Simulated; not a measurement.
A geometry from early in the relaxation of the (001) surface of zinc-blende CdTe, half plane of Cd, rows along [110] (bottom of the slab: anion dimers).

Host crystal: zinc-blende CdTe, with a band gap (PBE, scalar-relativistic without spin-orbit coupling).

```
CELL_PARAMETERS angstrom
      9.36209     0.00000     0.00000
      0.00000     9.36209     0.00000
      0.00000     0.00000    31.00000
ATOMIC_POSITIONS crystal
  Te 0.00004 0.09720 0.26134
  Te 0.00004 0.40280 0.26134
  Te 0.49996 0.09720 0.26134
  Te 0.49996 0.40280 0.26134
  Cd 0.25000 0.00527 0.31017
  Cd 0.25000 0.49473 0.31017
  Cd 0.75000 0.00529 0.31021
  Cd 0.75000 0.49471 0.31021
  Te 0.25000 0.25000 0.36276
  Te 0.25000 0.75000 0.36276
  Te 0.75000 0.25000 0.36276
  Te 0.75000 0.75000 0.36276
  Cd 0.00000 0.25000 0.41614
  Cd 0.00000 0.75000 0.41614
  Cd 0.50000 0.25000 0.41614
  Cd 0.50000 0.75000 0.41614
  Te 0.99979 0.99908 0.46950
  Te 0.99979 0.50092 0.46950
  Te 0.50021 0.99908 0.46950
  Te 0.50021 0.50092 0.46950
  Cd 0.25000 0.99942 0.52322
  Cd 0.25000 0.50058 0.52322
  Cd 0.75000 0.99945 0.52277
  Cd 0.75000 0.50055 0.52277
  Te 0.25000 0.25000 0.57527
  Te 0.25000 0.75000 0.57554
  Te 0.75000 0.25000 0.57713
  Te 0.75000 0.75000 0.57741
  Cd 0.00400 0.25000 0.63073
  Cd 0.00405 0.75000 0.63068
  Cd 0.49600 0.25000 0.63073
  Cd 0.49595 0.75000 0.63068
  Te 0.99153 0.99999 0.68509
  Te 0.99153 0.50001 0.68509
  Te 0.50847 0.99999 0.68509
  Te 0.50847 0.50001 0.68509
  Cd 0.25000 0.00012 0.73019
  Cd 0.25000 0.49988 0.73019
```

Set-up: 38 atoms, 14.7 Å thick at the start with caps and adatoms; mesh 3x3x1; 0.025 eV smearing; dipole correction on; one frame; held to the start's symmetry, so lower structures may exist; no spin, no spin-orbit, no U.

Task: Which of the free atoms feel forces over three tenths of the largest in PBE, and what are they? Held atoms (counted from 1): 9, 10, 11, 12, 13, 14, 15, 16.

Result: 

```csv
atom,Fx (eV/Å),Fy,Fz
Cd37,0.00,0.00,-1.25
Cd38,0.00,0.00,-1.25
Te33,-0.20,0.00,0.46
Te34,-0.20,0.00,0.46
Te35,0.20,0.00,0.46
Te36,0.20,0.00,0.46
```
